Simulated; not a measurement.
Cu3N: energy against strain

Cu3N (anti-ReO3 type, Pm-3m, 12.879 Å³/atom and stress up to 0.01 GPa in the relaxed cell) under an equal strain ε in the (111) plane with the normal axis free, as in a coherent film. LDA in a plane-wave DFT program (PAW, default set), 420 eV, 13×13×13 Γ-centred mesh, Fermi-Dirac smearing 0.05 eV; ions are relaxed, or left where forces stay under 0.02 eV/Å, within the symmetry of each cell. Against the start cell, which lies near the measured one, the relaxed cell differs by -6.6 % in volume; the values below rest on it.

Here s stands for strain and y for E less E0.

| strain (%) | E less E0 (meV/atom) |
|---|---|
| -1.00 | 0.86 |
| -0.50 | 0.21 |
| 0.00 | 0.00 |
| 0.50 | 0.20 |
| 1.00 | 0.80 |
| 2.50 | ? |

The 5 complete rows are fitted with a parabola, y against s. Least squares gives y = -0.002 - 0.0260·s + 0.8314·s². Residuals (row less fit): 0.005, -0.009, 0.002, 0.007, -0.003; standard error 0.009 (degrees of freedom: 2). The quadratic coefficient over the volume, 0.8314 meV × 10⁴ × 0.1602 / 12.879 Å³, is the biaxial elastic modulus of this plane = 103 ± 1 GPa (± standard error of the fit, which holds the terms cut off).

**Question.** Predict the withheld y at s = 2.50 from the fit, and compare with the calculation.

**Answer.** y = -0.002 - 0.0260 × 2.5 + 0.8314 × 2.5² = 5.129 meV/atom. The calculation gives 4.84 meV/atom, 0.289 meV/atom below the prediction (6.0 % of the range of y in the table). The row lies outside the fitted rows, so this is an extrapolation. From the scatter of the fitted rows alone, a prediction at this place has a standard error of 0.059 meV/atom, so the miss is 4.9 times that.

A polynomial of degree 3 through the 10 other runs of the series gives 4.84 there, so most of the miss is curvature that the fit leaves out. This level leaves no gap over 0.05 eV at strain -1.00, -0.50, 0.00, 0.50, 1.00, 2.50 %. The start is a measured cell from the literature; how it stands against other phases or cation orders wasn't checked. Rows are the converged runs of the series near zero and its far end; series whose fitted rows scatter by over a few per cent of the range, as at a crossing or softening among them, aren't shown in this form, nor equations of state whose B0' disagrees with the runs' pressures. Most that stay on the fit to the last digits aren't either.
